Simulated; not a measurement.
Response to strain in RbBr

Base system: RbBr in the rock salt structure (space group Fm-3m, No. 225).

```yaml
crystal:
  lattice:
    - [0.00000, 3.42164, 3.42164]
    - [3.42164, 0.00000, 3.42164]
    - [3.42164, 3.42164, 0.00000]
  atoms:
    - { symbol: Rb, position: [0.00000, 0.00000, 0.00000] }
    - { symbol: Br, position: [0.50000, 0.50000, 0.50000] }
```

Cartesian axes are those of the cell as printed.

Strains are applied to the cell and any free atomic positions relax; under biaxial strain the out-of-plane vector relaxes too.

The values are results of plane-wave PAW DFT at the PBEsol level (unnamed code 420 eV), no spin-orbit coupling, not measurements.

Notes on the quantities. energy relative to the base: free energy F; in-plane stress: mean in-plane stress (compression positive).

```json
[
 {"variant": "base", "electron mass": "0.36 mₑ (at Γ)", "ratio −ε⊥/ε∥": "–", "energy relative to the base": "0 meV/atom", "in-plane stress": "–"},
 {"variant": "biaxial strain −3.00 %, plane normal [001], relaxed out of plane", "electron mass": "0.33 mₑ out of plane, 0.36 mₑ in plane (at Γ)", "ratio −ε⊥/ε∥": "0.26", "energy relative to the base": "+9.6 meV/atom", "in-plane stress": "+1.4 GPa"},
 {"variant": "biaxial strain −2.50 %, plane normal [001], relaxed out of plane", "electron mass": "0.34 mₑ out of plane, 0.36 mₑ in plane (at Γ)", "ratio −ε⊥/ε∥": "0.26", "energy relative to the base": "+6.5 meV/atom", "in-plane stress": "+1.1 GPa"},
 {"variant": "biaxial strain −2.00 %, plane normal [001], relaxed out of plane", "electron mass": "0.34 mₑ out of plane, 0.36 mₑ in plane (at Γ)", "ratio −ε⊥/ε∥": "0.26", "energy relative to the base": "+4.1 meV/atom", "in-plane stress": "+0.9 GPa"},
 {"variant": "biaxial strain −1.00 %, plane normal [001], relaxed out of plane", "electron mass": "0.36 mₑ (at Γ)", "ratio −ε⊥/ε∥": "0.27", "energy relative to the base": "+1.0 meV/atom", "in-plane stress": "+0.4 GPa"},
 {"variant": "biaxial strain +1.00 %, plane normal [001], relaxed out of plane", "electron mass": "0.37 mₑ (at Γ)", "ratio −ε⊥/ε∥": "0.23", "energy relative to the base": "+0.8 meV/atom", "in-plane stress": "-0.3 GPa"},
 {"variant": "biaxial strain +1.50 %, plane normal [001], relaxed out of plane", "electron mass": "0.37 mₑ (at Γ)", "ratio −ε⊥/ε∥": "0.24", "energy relative to the base": "+1.9 meV/atom", "in-plane stress": "-0.5 GPa"},
 {"variant": "biaxial strain +2.00 %, plane normal [001], relaxed out of plane", "electron mass": "–", "ratio −ε⊥/ε∥": "0.24", "energy relative to the base": "+3.3 meV/atom", "in-plane stress": "-0.6 GPa"},
 {"variant": "biaxial strain +2.50 %, plane normal [001], relaxed out of plane", "electron mass": "0.39 mₑ out of plane, 0.37 mₑ in plane (at Γ)", "ratio −ε⊥/ε∥": "0.24", "energy relative to the base": "+5.0 meV/atom", "in-plane stress": "-0.7 GPa"},
 {"variant": "biaxial strain +3.00 %, plane normal [001], relaxed out of plane", "electron mass": "0.39 mₑ out of plane, 0.37 mₑ in plane (at Γ)", "ratio −ε⊥/ε∥": "0.24", "energy relative to the base": "+7.0 meV/atom", "in-plane stress": "-0.9 GPa"}
]
```

The levels and masses belong to the bands next to the band gap. Effective masses come from finite differences of ±0.01 Å⁻¹. Whether these cells are dynamically stable was not tested.
